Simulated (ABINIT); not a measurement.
Input and output of a self-consistent single point for Ru (P6_3/mmc, 2 atoms in the cell) (ABINIT).

Method: PBE, norm-conserving pseudopotentials (PseudoDojo nc-sr-05 PBE standard) (plane waves; ABINIT).

```
CELL_PARAMETERS angstrom
      2.70783     0.00000     0.00000
     -1.35391     2.34505     0.00000
      0.00000     0.00000     4.26810
ATOMIC_POSITIONS crystal
  Ru 0.33333 0.66667 0.25000
  Ru 0.66667 0.33333 0.75000
```

Reference input (self-consistent single point, DFT, PBE, plane waves, norm-conserving pseudopotentials (PseudoDojo nc-sr-05 PBE standard)): pseudos = [Ru.upf]; ecut = 1143 eV; ixc = 11; occopt = 6; tsmear = 0.2 eV; ngkpt = 10 10 6; nshiftk = 1; shiftk = 0 0 0; potentials = PseudoDojo nc-sr-05 PBE standard; nband = 22; kptopt = 1; nstep = 80. This run's input differs from it in these lines:

```diff
@@ -18,3 +18,3 @@
 occopt 6
-tsmear 0.2 eV
+tsmear 0.8 eV
 nband 22
```

The program printed (abridged):

```
--- !BeginCycle
solver: {iscf: 7, nstep: 80, nline: 4, wfoptalg: 0, }
tolerances: {tolvrs: 1.00E-11, }
...

     iter   Etot(hartree)      deltaE(h)  residm     vres2
 ETOT  1  -202.00851260564    -2.020E+02 2.658E-01 1.979E+02
 ETOT  2  -202.12334776671    -1.148E-01 1.707E-01 1.232E+02
 ETOT  3  -202.16194301040    -3.860E-02 5.077E-03 1.264E-02
 ETOT  4  -202.16196623233    -2.322E-05 7.455E-03 5.534E-04
 ETOT  5  -202.16196638027    -1.479E-07 2.294E-03 6.669E-06
 ETOT  6  -202.16196638252    -2.247E-09 9.808E-04 4.244E-07
 ETOT  7  -202.16196638268    -1.534E-10 8.487E-04 1.478E-09
 ETOT  8  -202.16196638268    -5.116E-13 1.087E-03 7.618E-12
 At SCF step    8       vres2   =  7.62E-12 < tolvrs=  1.00E-11 =>converged.

 Cartesian components of stress tensor (hartree/bohr^3)
  sigma(1 1)= -1.71737560E-04  sigma(3 2)=  0.00000000E+00
  sigma(2 2)= -1.71737557E-04  sigma(3 1)=  0.00000000E+00
  sigma(3 3)= -1.81880989E-04  sigma(2 1)= -2.37439105E-12

 ----iterations are completed or convergence reached----

 reduced coordinates (array xred) for    2 atoms
       0.333333333333      0.666666666667      0.250000000000
       0.666666666667      0.333333333333      0.750000000000
 cartesian forces (eV/Angstrom) at end:
    1      0.00000000000000     0.00000000000000    -0.00000000000000
    2     -0.00000000000000    -0.00000000000000    -0.00000000000000
 frms,max,avg= 1.2457169E-26 2.1480797E-26   0.000E+00  0.000E+00  0.000E+00 e/A
   [... lines left out ...]
 Fermi (or HOMO) energy (eV) =  17.78663   Average Vxc (eV)= -14.55723
   [... lines left out ...]
total_energy        : -2.02161966382676E+02
total_energy_eV     : -5.50110686913141E+03
band_energy         : -1.06886789472927E+01
...

-Cartesian components of stress tensor (GPa)         [Pressure=  5.1522E+00 GPa]
- sigma(1 1)= -5.05269261E+00  sigma(3 2)=  0.00000000E+00
- sigma(2 2)= -5.05269252E+00  sigma(3 1)=  0.00000000E+00
- sigma(3 3)= -5.35112254E+00  sigma(2 1)= -6.98569846E-08

 Calculation completed.
```

The run converged in 8 iterations. Against the reference run the free energy rises by 1.3 meV/atom and the pressure goes from 5.62 to 5.15 GPa.

The starting cell comes from a database of computed structures (which also holds hypothetical and non-ambient phases and stackings), without a prior relaxation at this level. Spin polarisation is off. With a pressure of about 5 GPa the cell is away from its equilibrium volume at this level.

Cost on one core of a shared machine: roughly 50 s.
